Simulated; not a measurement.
Results of r²SCANh (PAW) for antifluorite K2Te.

The input as run:

Input:
```yaml
crystal:
  lattice:
    - [0.0, 4.0877036275, 4.0877036275]
    - [4.0877036275, 0.0, 4.0877036275]
    - [4.0877036275, 4.0877036275, 0.0]
  atoms:
    - { symbol: K, position: [0.25, 0.25, 0.25] }
    - { symbol: K, position: [0.75, 0.75, 0.75] }
    - { symbol: Te, position: [0.0, 0.0, 0.0] }
basis:
  ecutwfc: 520
  ecutrho_ratio: 4
  xc_grid: 3
kpoints:
  mp_grid: { grid: [6, 6, 6] }
hamiltonian:
  xc: r2scanh
  dispersion: none
  pseudopotentials: { kind: paw }
scf:
  occupations: { method: fermi_dirac, width: 0.01 }
  convergence: { dr2_threshold: 0.0000000003 }
output:
  forces: true
  stress: true
  eigenvalues: true
```

Excerpt of the program's output:

```
WARN output.stress: scf.exx.energy_threshold = 1e-6 eV is looser than the 3e-8 eV advised for a stress under a hybrid functional (1e-8 eV for each atom of the …
Crystal: 3 atoms, lattice volume = 136.606 Å³
Basis set: ecut = 520 eV, 3695 PW (Γ), exchange–correlation on 135×135×135 points (27 copies of the dense FFT grid, shifted against one another)
Bands: 21, of which v1, the nominal top of the filled ones, is band 17 counted from 1 (16 counted from 0)
Symmetry: 48 space group operations
Space group: Fm-3m (ITA 225), of the structure as read, at distance tolerance 5.2e-5 Å
k-points: 16 of 216
Functional: x = r2scan, c = r2scan; τ floored in thin density (d = 2e-4 eV/Å³), warm-up for x = 0.9 r2scan + 0.1 exact, c = r2scan; τ floored in thin density (d = 2e-4 eV/Å³)
SCF iter   1: F=—  HF=-10083.439282 eV  |F-HF|=—  |Δ(HF+E_count)|=         —  Δρ=2.60e-3  dr2=7.47e-3  dr2_τ=1.58e-3
SCF iter   2: F=—  HF=-10083.460586 eV  |F-HF|=—  |Δ(HF+E_count)|=   2.13e-2  Δρ=1.21e-3  dr2=8.19e-4  dr2_τ=7.59e-5
  ...
Crystal: 3 atoms, lattice volume = 136.606 Å³
Initial density: handed on by an earlier stage of this run
Functional: x = 0.9 r2scan + 0.1 exact, c = r2scan; τ floored in thin density (d = 2e-4 eV/Å³)
Crystal: 3 atoms, lattice volume = 136.606 Å³
SCF iter   3: F=—  HF=-10083.434371 eV  |F-HF|=—  |Δ(HF+E_count)|=   1.40e-8  Δρ=7.87e-7  dr2=1.36e-9  dr2_τ=1.02e-10
SCF iter   4: F=-10083.434371 eV  HF=-10083.434371 eV  |F-HF|=1.46e-11  |Δ(HF+E_count)|=  4.26e-10  Δρ=1.07e-7  dr2=3.19e-11  dr2_τ=1.82e-12
SCF 3 converged in 4 iterations: F = -10083.434371 eV  dr2 = 3.19e-11
Free energy (F): -10083.434371 eV
Internal energy: -10083.434371 eV  (E = F + TS)
E sigma→0 (E₀):  -10083.434371 eV
Fermi energy:    3.508515 eV
--- Forces (eV/Å), atoms counted from 1 ---
  atom   1  K     -0.00000000    -0.00000000    -0.00000000
  atom   2  K     -0.00000000    -0.00000000     0.00000000
  atom   3  Te    -0.00000000     0.00000000    -0.00000000
--- Stress (GPa, compression-positive) ---
       -0.000117       0.000000      -0.000000
        0.000000      -0.000117       0.000000
        0.000000       0.000000      -0.000117
  P = ⅓ Tr σ = -0.0001 GPa (-0.001 kbar)
```

The PAW data were made under PBE.
